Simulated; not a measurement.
Polymorphs of Hf, PBEsol, DFPT electron-phonon coupling, linearised Boltzmann equation; geometry: relaxed with this functional, without spin-orbit coupling.
- P6_3/mmc, primitive cell of 2: a = 3.1602 Å, b = 3.1602 Å, c = 4.9982 Å, α = 90.00°, β = 90.00°, γ = 120.00°
- P6/mmm, primitive cell of 3: a = 4.917 Å, b = 4.917 Å, c = 3.064 Å, α = 90.00°, β = 90.00°, γ = 120.00°

```json
[
 {"Space group": "P6_3/mmc", "volume per atom (Å³)": "21.6", "resistivity at 300 K": "30 μΩ·cm", "mean free path at 300 K": "(withheld)", "electron-phonon coupling λ": "0.41", "logarithmic mean phonon energy": "10.9 meV"},
 {"Space group": "P6/mmm", "volume per atom (Å³)": "21.4", "resistivity at 300 K": "32 μΩ·cm", "mean free path at 300 K": "(withheld)", "electron-phonon coupling λ": "0.45", "logarithmic mean phonon energy": "11.2 meV"}
]
```

Problem. What belongs in the gaps?

Solution. 
- P6_3/mmc, mean free path at 300 K: 5.1 nm
- P6/mmm, mean free path at 300 K: 4.7 nm

Metals; harmonic phonons alone scatter; means over directions. The mean free path is weighted by the current that each state carries. Halving the electron mesh moves these values by up to 9 %; q meshes are mostly untested. Spin-orbit coupling is left out.

Hf (P6/mmm) is not the form stable at room temperature and pressure; it is a metastable, high-pressure, high- or low-temperature or hypothetical form. The missing spin-orbit coupling matters most for Hf (P6/mmm), Hf (P6_3/mmc).
